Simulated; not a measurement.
The parent structure is TiPt₃ in the Cu3Au type structure (space group Pm-3m, No. 221; a = 3.948 Å; relaxed with 0.1 eV smearing). Axes: x, y, z lie along the cube axes.

Level of theory: Kohn–Sham DFT with the PBE functional, run with PAW and 420 eV plane waves, no spin-orbit coupling.

Base values:

```
Quantity                        Result
-----------------------------  -------
Shortest interatomic distance  2.792 Å
```

Now apply this change: tensor shear ε_xy = +0.67 % (engineering shear γ = 0.0134); the atoms relax in the strained cell.

Question: Estimate the effect on the energy relative to the base, stress and shortest interatomic distance.

Answer: The energy grows by 1.2 meV/atom; the stress (xx, yy, zz, yz, xz, xy; compression positive) is (0.1, 0.1, 0.0, 0.0, 0.0, -1.8) GPa; the shortest interatomic distance falls by 0.019 Å to 2.773 Å.

Stability against distortions was not tested. All final runs are without spin polarisation.
